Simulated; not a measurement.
Ge vacancy + F interstitial + F interstitial + F interstitial + F interstitial in germanium. Calculation: PBE, PAW (plane waves to 420 eV).

The input as run:

Input:
```yaml
crystal:
  lattice:
    - [11.52, 0.0, 0.0]
    - [0.0, 11.52, 0.0]
    - [0.0, 0.0, 11.52]
  atoms:
    - { symbol: Ge, position: [-0.0007334298, 0.2502575474, 0.2500781123] }
    - { symbol: Ge, position: [0.1495292058, 0.1437299657, 0.1446179498] }
    - { symbol: Ge, position: [0.1253779773, 0.3743729198, 0.374727502] }
    - { symbol: Ge, position: [0.2507521659, 0.0000965826, 0.2501878028] }
    - { symbol: Ge, position: [0.2503184387, 0.2504121532, 0.0005823041] }
    - { symbol: Ge, position: [0.3745156491, 0.1246606035, 0.3744895436] }
    - { symbol: Ge, position: [0.3744223216, 0.3754875921, 0.1251972135] }
    - { symbol: Ge, position: [-0.0001691965, 0.0007362343, 0.4998007939] }
    - { symbol: Ge, position: [0.0004589626, 0.2501973857, 0.7493993805] }
    - { symbol: Ge, position: [0.1246786751, 0.12437078, 0.6246665572] }
    - { symbol: Ge, position: [0.1244941539, 0.3748921099, 0.8755855177] }
    - { symbol: Ge, position: [0.2493561371, 0.0004422655, 0.7500139058] }
    - { symbol: Ge, position: [0.2498023678, 0.2501994001, 0.5007290629] }
    - { symbol: Ge, position: [0.3750185564, 0.1242790356, 0.8746996377] }
    - { symbol: Ge, position: [0.3748802157, 0.3743954739, 0.6254801577] }
    - { symbol: Ge, position: [0.0002310346, 0.5007334509, 0.0001379285] }
    - { symbol: Ge, position: [-0.0003356826, 0.7493050646, 0.2498786183] }
    - { symbol: Ge, position: [0.1252456165, 0.6256477659, 0.1253611419] }
    - { symbol: Ge, position: [0.1257124522, 0.8750750185, 0.3746883341] }
    - { symbol: Ge, position: [0.2500976208, 0.5007684452, 0.2501015566] }
    - { symbol: Ge, position: [0.2505927024, 0.7494943168, -0.0000577913] }
    - { symbol: Ge, position: [0.374504532, 0.6245831432, 0.3754371423] }
    - { symbol: Ge, position: [0.3745221665, 0.8744022909, 0.1248426134] }
    - { symbol: Ge, position: [0.0006531891, 0.4996112787, 0.4998194692] }
    - { symbol: Ge, position: [0.0002355001, 0.7507383384, 0.7500987304] }
    - { symbol: Ge, position: [0.1248856933, 0.6255240301, 0.6244319525] }
    - { symbol: Ge, position: [0.1440268138, 0.8515592457, 0.8561774575] }
    - { symbol: Ge, position: [0.2495611469, 0.4996121408, 0.7494829654] }
    - { symbol: Ge, position: [0.2499748666, 0.7494167825, 0.4994807918] }
    - { symbol: Ge, position: [0.3757228427, 0.625284175, 0.8750842291] }
    - { symbol: Ge, position: [0.3757446813, 0.8752350522, 0.6250234893] }
    - { symbol: Ge, position: [0.4999937753, 0.0006580141, 0.0004211059] }
    - { symbol: Ge, position: [0.4994799437, 0.2500576496, 0.2505801461] }
    - { symbol: Ge, position: [0.6256084584, 0.1249440114, 0.1245131785] }
    - { symbol: Ge, position: [0.6249997171, 0.3756335303, 0.3754571551] }
    - { symbol: Ge, position: [0.7496155117, 0.0004226502, 0.2505328106] }
    - { symbol: Ge, position: [0.7503168743, 0.2498738394, 0.0007028696] }
    - { symbol: Ge, position: [0.8745382539, 0.1252599325, 0.3755740882] }
    - { symbol: Ge, position: [0.8757174568, 0.3746938801, 0.1250435643] }
    - { symbol: Ge, position: [0.4998291904, 0.0006543928, 0.5003910827] }
    - { symbol: Ge, position: [0.4994721456, 0.2501428882, 0.7494420536] }
    - { symbol: Ge, position: [0.6243619396, 0.1248610772, 0.6245711283] }
    - { symbol: Ge, position: [0.6252416122, 0.3757403069, 0.8750626159] }
    - { symbol: Ge, position: [0.7507811983, -0.000006093, 0.7500066085] }
    - { symbol: Ge, position: [0.7498440957, 0.2503545641, 0.499321524] }
    - { symbol: Ge, position: [0.8517304068, 0.1437709284, 0.8559571592] }
    - { symbol: Ge, position: [0.8756242501, 0.3754696849, 0.6249922926] }
    - { symbol: Ge, position: [0.499522881, 0.5002626657, 0.0005601033] }
    - { symbol: Ge, position: [0.5003186059, 0.7499982747, 0.2492866706] }
    - { symbol: Ge, position: [0.6255663635, 0.6245337155, 0.1252686311] }
    - { symbol: Ge, position: [0.6244771106, 0.8753547411, 0.375459453] }
    - { symbol: Ge, position: [0.7505475976, 0.4995490745, 0.2496726552] }
    - { symbol: Ge, position: [0.7492580242, 0.7497556811, 0.0000114761] }
    - { symbol: Ge, position: [0.8743216663, 0.6249382452, 0.3746173758] }
    - { symbol: Ge, position: [0.8484695136, 0.853875585, 0.1505952409] }
    - { symbol: Ge, position: [0.4999836324, 0.5005778431, 0.5005255293] }
    - { symbol: Ge, position: [0.4997172154, 0.7493236114, 0.7497300316] }
    - { symbol: Ge, position: [0.6252232383, 0.6255000246, 0.6255572178] }
    - { symbol: Ge, position: [0.6246764543, 0.8748501434, 0.874304865] }
    - { symbol: Ge, position: [0.7505990587, 0.5003227805, 0.7496162124] }
    - { symbol: Ge, position: [0.7506616036, 0.7498722632, 0.5003953675] }
    - { symbol: Ge, position: [0.8744753858, 0.6255493529, 0.8748173995] }
    - { symbol: Ge, position: [0.8752959071, 0.8742904666, 0.6251391146] }
    - { symbol: F, position: [0.0652628166, 0.065791773, 0.0710260469] }
    - { symbol: F, position: [0.0725743401, -0.0724506114, -0.069623487] }
    - { symbol: F, position: [-0.067554469, 0.0659511488, -0.0647598774] }
    - { symbol: F, position: [-0.0710475033, -0.0646395416, 0.0667494385] }
  host:
    repeats: [2, 2, 2]
    atoms:
      - { symbol: Ge, position: [0.0, 0.0, 0.0] }
      - { symbol: Ge, position: [0.0, 0.5, 0.5] }
      - { symbol: Ge, position: [0.25, 0.25, 0.25] }
      - { symbol: Ge, position: [0.25, 0.75, 0.75] }
      - { symbol: Ge, position: [0.5, 0.0, 0.5] }
      - { symbol: Ge, position: [0.5, 0.5, 0.0] }
      - { symbol: Ge, position: [0.75, 0.25, 0.75] }
      - { symbol: Ge, position: [0.75, 0.75, 0.25] }
basis:
  ecutwfc: 420
  ecutrho_ratio: 4
  xc_grid: 2
kpoints:
  mp_grid: { grid: [2, 2, 2], shift: [0.5, 0.5, 0.5] }
hamiltonian:
  xc: pbe
  dispersion: none
  pseudopotentials: { kind: paw }
scf:
  n_extra_bands: 36
  occupations: { method: fermi_dirac, width: 0.01 }
relax:
  f_tol: 0.02
  max_steps: 90
checkpoint:
  write: qp0m0.run
  write_every: 1000
output:
  forces: true
```

Program output, shortened and rounded:

```
Relaxation: its limit of steps is 90 (relax.max_steps)
Pseudopotentials: kind: paw
Pseudopotential: Ge, paw, valence charge 14
Pseudopotential: F, paw, valence charge 7
Functional definition: PBE
Crystal: 67 atoms, lattice volume = 1528.824 Å³
Basis set: ecut = 420 eV, 29855 PW (Γ), exchange–correlation on 160×160×160 points (8 copies of the dense FFT grid, shifted against one another)
Bands: 491, of which v1, the nominal top of the filled ones, is band 455 counted from 1 (454 counted from 0)
Symmetry: 1 space group operations
Space group: P1 (ITA 1), of the structure as read, at distance tolerance 1.2e-4 Å
k-points: 4 of 8 (time reversal used)
Initial density: superposition of atomic densities (neutral atoms: chi_scale 0, normalization atom), corrected by the library's trained network
Initial wavefunctions: pseudopotential atomic-orbital guess
Eigensolver: davidson
Functional: x = pbe(κ = 0.804, μ = 0.219515), c = pbe(β = 0.066725)
WARN: concurrent solve slots capped 3 → 1 …
SCF iter   1: F=—  HF=-273810.171500 eV  |F-HF|=—  |Δ(HF+E_count)|=         —  Δρ=1.84e-3  dr2=1.68e-1  ethr=1.77e-3  ⟨swp⟩=6.0  Hψ=7223  notcnv=0
all-band conjugate gradients solve this SCF's bands
preconditioner: auto → Resta (q_TF=auto, 2.502 Å⁻¹)
SCF iter   2: F=—  HF=-273810.150891 eV  |F-HF|=—  |Δ(HF+E_count)|=   2.06e-2  Δρ=1.05e-3  dr2=2.60e-2  ethr=1.85e-5  ⟨swp⟩=2.0  Hψ=4268  notcnv=0  defer=124
SCF iter   3: F=—  HF=-273810.150547 eV  |F-HF|=—  |Δ(HF+E_count)|=   3.44e-4  Δρ=4.85e-4  dr2=7.98e-3  ethr=2.86e-6  ⟨swp⟩=2.0  Hψ=3680  notcnv=0  defer=124
SCF iter   4: F=—  HF=-273810.154090 eV  |F-HF|=—  |Δ(HF+E_count)|=   3.54e-3  Δρ=1.77e-4  dr2=9.71e-4  ethr=8.77e-7  ⟨swp⟩=2.0  Hψ=2404  notcnv=0  defer=124
SCF iter   5: F=—  HF=-273810.154569 eV  |F-HF|=—  |Δ(HF+E_count)|=   4.79e-4  Δρ=8.41e-5  dr2=1.46e-4  ethr=1.07e-7  ⟨swp⟩=2.0  Hψ=3660  notcnv=0  defer=124
SCF iter   6: F=—  HF=-273810.154619 eV  |F-HF|=—  |Δ(HF+E_count)|=   4.93e-5  Δρ=3.50e-5  dr2=1.47e-5  ethr=1.61e-8  ⟨swp⟩=2.0  Hψ=3722  notcnv=0  defer=124
[...]
WARN: concurrent solve slots capped 3 → 1 …
relax step  10: F+E_penalty+E_count = -273815.68119261 eV  Δ(F+E_penalty+E_count) = -2.932e-3 eV  max|allowed force component| = 1.756e-2 eV/Å  Δτ_max = 0.0557 Å  (9 SCF iters, accepted)
WARN: concurrent solve slots capped 3 → 1 …
the result that the run told at F = -273815.68119261 eV no longer stands …
relax step  11: F+E_penalty+E_count = -273815.68176665 eV  Δ(F+E_penalty+E_count) = -5.740e-4 eV  max|allowed force component| = 2.997e-2 eV/Å  Δτ_max = 0.0315 Å  (8 SCF iters, accepted)
WARN: concurrent solve slots capped 3 → 1 …
relax step  12: F+E_penalty+E_count = -273815.68255980 eV  Δ(F+E_penalty+E_count) = -7.932e-4 eV  max|allowed force component| = 2.559e-2 eV/Å  Δτ_max = 0.0562 Å  (9 SCF iters, accepted)
WARN: concurrent solve slots capped 3 → 1 …
relax step  13: F+E_penalty+E_count = -273815.68314568 eV  Δ(F+E_penalty+E_count) = -5.859e-4 eV  max|allowed force component| = 2.130e-2 eV/Å  Δτ_max = 0.0824 Å  (9 SCF iters, dr2 threshold 4.78e-7 eV, accepted)
WARN: concurrent solve slots capped 3 → 1 …
relax step  14: F+E_penalty+E_count = -273815.68352669 eV  Δ(F+E_penalty+E_count) = -3.810e-4 eV  max|allowed force component| = 1.319e-2 eV/Å  Δτ_max = 0.0077 Å  (7 SCF iters, accepted)
SCF converged after 7 iterations
Free energy (F): -273815.683527 eV
Harris-Foulkes:  -273815.683527 eV  (|F-HF|=1.75e-10)
Internal energy: -273815.683527 eV  (E = F + TS)
E sigma→0 (E₀):  -273815.683527 eV
Fermi energy:    7.780928 eV
--- Per-component energies (eV) ---
  E_band       = -10037.986573
  E_kinetic    = 7812.924756
  E_local      = -159922.891281  (includes V_loc(G=0)·N_el)
  E_nonlocal   = 26644.277162
  E_hartree    = 69919.600817
  E_xc         = -5062.370009
  E_vxc        = -4455.350162  (∫ρ·V_xc dr)
  E_paw        = -128041.824667  (= ΣΔE_a)
  E_vpaw       = -19956.178785  (= ΣTr[D̂ρ^β])
  E_aug_tail   = 0.028714  (compensation charges beyond the density's cutoff)
  E_ewald      = -85165.429019
  E_smearing   = -0.000000  (= −TS)
  E_closure    = 0.000000  (closes the sum)
  Σ components = -273815.683527   (vs F -273815.683527, Δ=0.00e0)
  [band-id]    e_kinetic+e_local+e_nonlocal+2·e_hartree+e_vxc+e_vpaw+e_augmentation_tail = -10037.987961   (vs E_band -10037.986573, Δ=-1.39e-3)
--- Forces (eV/Å), atoms counted from 1 ---
  atom   1  Ge     0.00184693     0.00154896     0.00161751
  atom   2  Ge     0.00106746     0.00081923     0.00081168
  atom   3  Ge     0.00140013     0.00330446     0.00041721
  atom   4  Ge     0.00223779    -0.00125186    -0.00112549
  atom   5  Ge    -0.00137330    -0.00010537    -0.00138446
  atom   6  Ge    -0.00018939     0.00281134    -0.00057078
  atom   7  Ge     0.00431253    -0.00089295     0.00388504
  atom   8  Ge    -0.00026894    -0.00031954     0.00018718
  atom   9  Ge     0.00166103    -0.00271234     0.00328133
  atom  10  Ge     0.00079499     0.00156463     0.00100482
  atom  11  Ge    -0.00007908    -0.00121252    -0.00308223
  atom  12  Ge    -0.00292090     0.00016725    -0.00120265
  atom  13  Ge     0.00039302     0.00004831    -0.00258551
  atom  14  Ge    -0.00159359     0.00067521     0.00011976
  atom  15  Ge    -0.00225447    -0.00072932     0.00094484
  atom  16  Ge     0.00112717    -0.00035541     0.00073935
  atom  17  Ge    -0.00356634    -0.00138059     0.00374661
  atom  18  Ge     0.00156186     0.00077296    -0.00150245
  atom  19  Ge     0.00154758    -0.00131467    -0.00051519
  atom  20  Ge    -0.00087735    -0.00200918     0.00048229
  atom  21  Ge    -0.00426818     0.00459692     0.00357933
  atom  22  Ge    -0.00127468     0.00177624    -0.00227252
  atom  23  Ge    -0.00283456    -0.00066721     0.00295399
  atom  24  Ge    -0.00403998    -0.00071734    -0.00075957
  atom  25  Ge    -0.00603659     0.00290209     0.00199775
  atom  26  Ge     0.00857302    -0.00210326    -0.00227827
  atom  27  Ge    -0.00048110     0.00679977     0.00533199
  atom  28  Ge    -0.00021725     0.00347170     0.00077307
  atom  29  Ge    -0.00136949     0.00215249     0.00353719
  atom  30  Ge    -0.00107919    -0.00100087    -0.00207830
  atom  31  Ge     0.00374851    -0.00567232    -0.00038979
  atom  32  Ge     0.00065624    -0.00037040    -0.00168851
  atom  33  Ge    -0.00537104    -0.00021869     0.00166638
  atom  34  Ge     0.00164522     0.00004900    -0.00097832
  atom  35  Ge     0.00310233    -0.00219925    -0.00215771
  atom  36  Ge     0.00326631     0.00053689    -0.00105537
  atom  37  Ge     0.00230919    -0.00251200     0.00292967
  atom  38  Ge    -0.00195298     0.00155084    -0.00025378
  atom  39  Ge    -0.00049290     0.00046562     0.00216246
  atom  40  Ge    -0.00041985    -0.00024765     0.00104379
  atom  41  Ge     0.00623969     0.00048940     0.00000904
  atom  42  Ge    -0.00056678     0.00369813    -0.00251063
  atom  43  Ge    -0.00394630     0.00305424    -0.00692729
  atom  44  Ge    -0.00093739     0.00030091     0.00190893
  atom  45  Ge     0.00150447    -0.00042158     0.00138923
  atom  46  Ge     0.00221447     0.00063987    -0.00089389
  atom  47  Ge     0.00011230     0.00298565    -0.00158342
  atom  48  Ge    -0.00204703     0.00168436     0.00183733
  atom  49  Ge     0.00139493    -0.00015627    -0.00042247
  atom  50  Ge    -0.00014532    -0.00228016    -0.00005917
  atom  51  Ge    -0.00227173    -0.00279104     0.00296953
  atom  52  Ge    -0.00019399     0.00117642    -0.00063847
  atom  53  Ge     0.00284286     0.00392010    -0.00174000
  atom  54  Ge    -0.00021033    -0.00061241     0.00118276
  atom  55  Ge    -0.00080521     0.00372570    -0.00788533
  atom  56  Ge     0.00018402    -0.00043000     0.00070116
  atom  57  Ge    -0.00142461     0.00080041     0.00194554
  atom  58  Ge    -0.00012853     0.00151096     0.00188584
  atom  59  Ge    -0.00002933    -0.00136367    -0.00213438
  atom  60  Ge     0.00239342    -0.00261745    -0.00175239
  atom  61  Ge     0.00036490     0.00060510    -0.00490910
  atom  62  Ge    -0.00215007     0.00078721    -0.00057658
  atom  63  Ge     0.00132856    -0.00112188     0.00090693
  atom  64  F      0.00037064    -0.01068714    -0.01012448
  atom  65  F      0.00098589     0.00018194    -0.00915491
  atom  66  F     -0.00270263    -0.00663613     0.00608173
  atom  67  F     -0.00063601    -0.00444725     0.01319364
  max |Σ_I F_I| component: 3.15e-5 eV/Å
--- Band table ---
  band table: none
--- Relaxed structure (14 steps of the walk, 14 accepted, 0 SCFs on fresh bases) ---
  F+E_penalty+E_count = -273815.68352669 eV   max|allowed force component| = 1.319e-2 eV/Å
  atoms:
    - { symbol: Ge, position: [0.003047, 0.266253, 0.267979] }
    - { symbol: Ge, position: [0.124631, 0.137422, 0.148705] }
    - { symbol: Ge, position: [0.129653, 0.387564, 0.387256] }
    - { symbol: Ge, position: [0.252244, -0.003642, 0.250865] }
    - { symbol: Ge, position: [0.238286, 0.243492, -0.003989] }
    - { symbol: Ge, position: [0.376537, 0.124080, 0.373618] }
    - { symbol: Ge, position: [0.365880, 0.366887, 0.122989] }
    - { symbol: Ge, position: [1.82405e-05, 0.001743, 0.500089] }
    - { symbol: Ge, position: [-0.003397, 0.266275, 0.732253] }
    - { symbol: Ge, position: [0.124180, 0.128666, 0.623449] }
    - { symbol: Ge, position: [0.121055, 0.375966, 0.870792] }
    - { symbol: Ge, position: [0.250252, 0.003303, 0.748582] }
    - { symbol: Ge, position: [0.253260, 0.250089, 0.500238] }
    - { symbol: Ge, position: [0.374266, 0.123899, 0.876718] }
    - { symbol: Ge, position: [0.377183, 0.373826, 0.626117] }
    - { symbol: Ge, position: [6.05823e-05, 0.499870, 8.88494e-05] }
    - { symbol: Ge, position: [0.004238, 0.756646, 0.237987] }
    - { symbol: Ge, position: [0.129354, 0.623744, 0.121159] }
    - { symbol: Ge, position: [0.123543, 0.875820, 0.374332] }
    - { symbol: Ge, position: [0.251282, 0.500885, 0.250394] }
    - { symbol: Ge, position: [0.268132, 0.733239, -0.003202] }
    - { symbol: Ge, position: [0.373954, 0.625803, 0.377295] }
    - { symbol: Ge, position: [0.376876, 0.871026, 0.124287] }
    - { symbol: Ge, position: [-8.68516e-05, 0.516070, 0.499903] }
    - { symbol: Ge, position: [-0.004117, 0.755778, 0.761341] }
    - { symbol: Ge, position: [0.122886, 0.632686, 0.633903] }
    - { symbol: Ge, position: [0.147901, 0.861559, 0.875658] }
    - { symbol: Ge, position: [0.250243, 0.498744, 0.748726] }
    - { symbol: Ge, position: [0.246824, 0.750518, 0.501070] }
    - { symbol: Ge, position: [0.387381, 0.611921, 0.870223] }
    - { symbol: Ge, position: [0.373025, 0.875805, 0.623926] }
    - { symbol: Ge, position: [0.500128, -0.002007, 0.000128] }
    - { symbol: Ge, position: [0.498952, 0.249345, 0.246981] }
    - { symbol: Ge, position: [0.625637, 0.124019, 0.123787] }
    - { symbol: Ge, position: [0.622787, 0.373999, 0.374104] }
    - { symbol: Ge, position: [0.748936, 0.003398, 0.252575] }
    - { symbol: Ge, position: [0.761553, 0.243548, 0.004331] }
    - { symbol: Ge, position: [0.875584, 0.128719, 0.377050] }
    - { symbol: Ge, position: [0.878873, 0.376083, 0.129342] }
    - { symbol: Ge, position: [0.499851, -0.000139, 0.500401] }
    - { symbol: Ge, position: [0.500919, 0.249103, 0.753292] }
    - { symbol: Ge, position: [0.623656, 0.123966, 0.626865] }
    - { symbol: Ge, position: [0.633983, 0.366655, 0.877310] }
    - { symbol: Ge, position: [0.748193, -0.003647, 0.749533] }
    - { symbol: Ge, position: [0.746534, 0.250243, 0.500134] }
    - { symbol: Ge, position: [0.875689, 0.137364, 0.852290] }
    - { symbol: Ge, position: [0.870124, 0.387771, 0.612957] }
    - { symbol: Ge, position: [0.500125, 0.483656, 0.000142] }
    - { symbol: Ge, position: [0.499917, 0.749499, 0.253410] }
    - { symbol: Ge, position: [0.613051, 0.612158, 0.129813] }
    - { symbol: Ge, position: [0.626314, 0.875623, 0.376769] }
    - { symbol: Ge, position: [0.749839, 0.498914, 0.251536] }
    - { symbol: Ge, position: [0.732390, 0.733649, 0.003297] }
    - { symbol: Ge, position: [0.877206, 0.633237, 0.365793] }
    - { symbol: Ge, position: [0.851620, 0.863177, 0.124421] }
    - { symbol: Ge, position: [0.499957, 0.499872, 0.500128] }
    - { symbol: Ge, position: [0.500021, 0.749624, 0.746657] }
    - { symbol: Ge, position: [0.625999, 0.625818, 0.622909] }
    - { symbol: Ge, position: [0.623252, 0.871004, 0.875739] }
    - { symbol: Ge, position: [0.748467, 0.500866, 0.749984] }
    - { symbol: Ge, position: [0.753122, 0.750469, 0.499070] }
    - { symbol: Ge, position: [0.870746, 0.623630, 0.878974] }
    - { symbol: Ge, position: [0.876485, 0.875715, 0.625718] }
    - { symbol: F, position: [-0.015753, 0.069990, 0.120273] }
    - { symbol: F, position: [0.115671, -0.073863, 0.016478] }
    - { symbol: F, position: [0.016660, 0.072024, -0.117300] }
    - { symbol: F, position: [-0.121501, -0.068158, -0.015876] }
```
